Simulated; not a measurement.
Start of a relaxation of fluorite-type CoSi2 (1 1 1) on hexagonal La2O3 (0 0 1) (film strained to the substrate, started from cuts of the bulks and a machine-learned relaxation; slabs O7La4 and Co3Si6, which can lie off the formulas), prepared with a machine-learned potential:

```xyz
20
Lattice="3.9407 0.0000 0.1669 1.9703 3.4127 0.0669 0.8561 1.3090 22.7708" Properties=species:S:1:pos:R:3 pbc="T T T"
O      2.8496     3.7544     0.8977
La     2.7663     1.4670     2.2460
La     4.5945     2.6173     5.4709
O      2.5511     3.7392     6.9375
O      2.6485     1.4701     4.7489
O      4.7100     2.6101     3.0281
La     2.5065     1.5140     8.5067
La     4.3463     2.6666    11.7303
O      2.3239     3.8366    12.9808
O      2.4059     1.5317    10.9468
O      4.4453     2.6423     9.2278
Co     2.2489     1.7042    15.3387
Co     4.0847     2.8668    18.3803
Co     5.9284     4.0155    21.4264
Si     4.2364     0.5040    14.7739
Si     4.1845     2.8084    16.1231
Si     2.1357     1.7012    17.5842
Si     6.0117     3.9913    19.1840
Si     3.9545     2.8549    20.6379
Si     1.9005     1.7066    21.9138
```

All values below come from PBE (plane waves to 420 eV, PAW). No spin–orbit coupling; the runs are not spin-polarised. Its k-point mesh 9×9×1, Fermi–Dirac width 0.05 eV.

Held fixed: cell quantities a, b, gamma; free forces relaxed under 0.04 eV/Å.

Question: What does it relax into, and how much energy is released?

Answer: The energy falls by 0.320 eV, and the end has space group P-1.

```xyz
20
Lattice="3.9401 0.0001 0.1796 1.9702 3.4127 0.0689 0.9426 1.2785 22.4556" Properties=species:S:1:pos:R:3 pbc="T T T"
O      2.9114     3.7788     0.8478
La     2.8496     1.5125     2.2102
La     4.6774     2.6693     5.4164
O      2.6365     3.8176     6.8499
O      2.7376     1.5283     4.6618
O      4.7889     2.6537     2.9734
La     2.5658     1.5544     8.3940
La     4.3931     2.7104    11.6002
O      2.3610     3.8563    12.8519
O      2.4539     1.5693    10.8370
O      4.5054     2.6949     9.1486
Co     2.2551     1.5939    15.1707
Co     4.0914     2.7499    18.1329
Co     5.9288     3.9060    21.0952
Si     4.2544     0.4527    14.6259
Si     4.2010     2.7343    15.7852
Si     2.1505     1.6088    17.4094
Si     6.0325     3.8910    18.8565
Si     3.9829     2.7655    20.4806
Si     1.9594     1.6345    21.5710
```
